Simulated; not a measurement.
The slab is C(100) 2x1 dimer surface, 2 rows of 3 dimers, 6 layers, bottom layer H-capped and fixed; cell 10.1 x 7.5 Å; about 4 Å thick over the host's atoms, 24 atoms held. All values below come from PBE-D3(BJ) (plane waves to 420 eV, PAW). Sampling: 1x2x1 k points. The slab states were run without spin polarisation. A thicker slab, a larger cell or a denser mesh can move such energies by a tenth of an eV or more. All energies are electronic energies at 0 K, without vibrations. Each state was relaxed from one prepared geometry.

One C2H2 a cell is brought to C(100)-2x1. Relaxed result near the molecule:

```
atom   x (Å)  y (Å)  z (Å)
-----  -----  -----  -----
C(1)   2.580  0.629  6.279
C(15)  2.574  3.144  6.272
C(56)  6.228  3.144  6.273
C(70)  6.222  5.658  6.279
C(a0)  3.949  2.783  8.946
C(a1)  4.833  3.607  8.935
H(a2)  5.607  4.348  8.932
H(a3)  3.173  2.044  8.972
```

**Question.** What is the adsorption energy against the free C2H2 and the slab before, and how much of it is dispersion?

**Answer.** -0.24 eV (negative: bound); the D3 term gives -0.23 eV of it. This is a physisorbed state: the molecule lies flat above the surface and forms no bond to it. The covalent cycloadduct on a dimer, which is much more strongly bound, was not reached in this relaxation. Its closest contacts to the rest of the cell: H(a3)...C(15) 2.98 Å, H(a2)...C(56) 2.99 Å, H(a2)...C(70) 3.02 Å.
